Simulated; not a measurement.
AlN (wurtzite), pyramidal I {10-11} plane, cut in the gap of 0.51 Å between Al and N layers, slip along 1/3<11-20>. One fault in a tilted cell, atoms relaxed along the normal alone, height held. The relaxation kept the symmetry of its start, so a lower minimum of less symmetry isn't excluded. Γ-centred 9×5×2 mesh, Fermi-Dirac smearing of 0.05 eV. On the geometry relaxed with PBE (plane waves, PAW), PBE's highest fault energy of the shifts 1/6, 1/3, 1/2 and 2/3 is 6.39 J/m². Spin-orbit coupling is left out.

Q: What does r2SCAN give on the same geometry, and which way does PBE differ? What does the single point cost against one with a GGA (PBEsol)?

A: 6.83 J/m²: PBE lies below it by 6 %. The others differ from it by -7 % (LDA), -7 % (PBEsol). A single point costs roughly 3 times PBEsol's, with r2SCAN run at a higher cutoff (500 eV against 420 eV). r2SCAN is a yardstick, not the exact value, and runs at PBE's lattice, where the bulk stands at -8.1 GPa in LDA, -3.4 GPa in PBEsol, -4.6 GPa in r2SCAN.
